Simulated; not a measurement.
## Be2C: response to strain

Consider Be2C (space group Fm-3m, No. 225; a = 4.3106 Å). Axes: x, y, z lie along the cube axes.

Strains are applied to the cell and any free atomic positions relax; under biaxial strain the out-of-plane vector relaxes too.

Method: PBEsol (PAW, no spin-orbit coupling).

Notes on the quantities. in-plane stress: mean in-plane stress (compression positive); energy relative to the base: free energy F.

| case | in-plane stress | out-of-plane strain | electron mass | gap character | energy relative to the base |
|---|---|---|---|---|---|
| base | – | – | 0.70 mₑ along k, 0.23 mₑ across (at X) | – | 0 meV/atom |
| biaxial strain −2.50 %, plane normal [001], relaxed out of plane | +16.5 GPa | +0.19 % | 0.69 mₑ along k, 0.23 mₑ across (at X) | indirect, Γ → X | +16 meV/atom |
| biaxial strain −2.00 %, plane normal [001], relaxed out of plane | +12.9 GPa | ? | 0.69 mₑ along k, 0.23 mₑ across (at X) | indirect, Γ → X | ? |
| biaxial strain −1.50 %, plane normal [001], relaxed out of plane | +9.5 GPa | +0.11 % | 0.69 mₑ along k, 0.23 mₑ across (at X) | indirect, Γ → X | +5.8 meV/atom |
| biaxial strain −1.00 %, plane normal [001], relaxed out of plane | +6.2 GPa | +0.07 % | 0.69 mₑ along k, 0.23 mₑ across (at X) | indirect, Γ → X | +2.5 meV/atom |
| biaxial strain +0.50 %, plane normal [001], relaxed out of plane | -2.9 GPa | -0.03 % | 0.69 mₑ along k, 0.23 mₑ across (at X) | indirect, Γ → M | +0.6 meV/atom |
| biaxial strain +1.00 %, plane normal [001], relaxed out of plane | -5.7 GPa | ? | 0.68 mₑ along k, 0.23 mₑ across (at X) | indirect, Γ → M | +2.4 meV/atom |
| biaxial strain +1.50 %, plane normal [001], relaxed out of plane | -8.5 GPa | -0.08 % | 0.67 mₑ along k, 0.23 mₑ across (at X) | indirect, Γ → M | +5.4 meV/atom |
| biaxial strain +2.50 %, plane normal [001], relaxed out of plane | -13.6 GPa | -0.13 % | 0.65 mₑ along k, 0.23 mₑ across (at X) | indirect, Γ → M | +15 meV/atom |
| biaxial strain +3.00 %, plane normal [001], relaxed out of plane | -16.0 GPa | ? | 0.65 mₑ along k, 0.23 mₑ across (at X) | indirect, Γ → M | +21 meV/atom |

Complete the table.


- biaxial strain −2.00 %, plane normal [001], relaxed out of plane, out-of-plane strain: +0.15 %
- biaxial strain −2.00 %, plane normal [001], relaxed out of plane, energy relative to the base: +10 meV/atom
- biaxial strain +1.00 %, plane normal [001], relaxed out of plane, out-of-plane strain: -0.06 %
- biaxial strain +3.00 %, plane normal [001], relaxed out of plane, out-of-plane strain: -0.15 %

Masses are band curvatures over ±0.01 Å⁻¹ around the edge. Along k means along the line from Γ to the band edge. Whether these cells are dynamically stable was not tested. In the gap column, k-point labels follow each cell's own Brillouin zone; in the mass column, X is the cubic label. The cubic X point along z is M in the strained (tetragonal) cells, and the in-plane ones stay X.
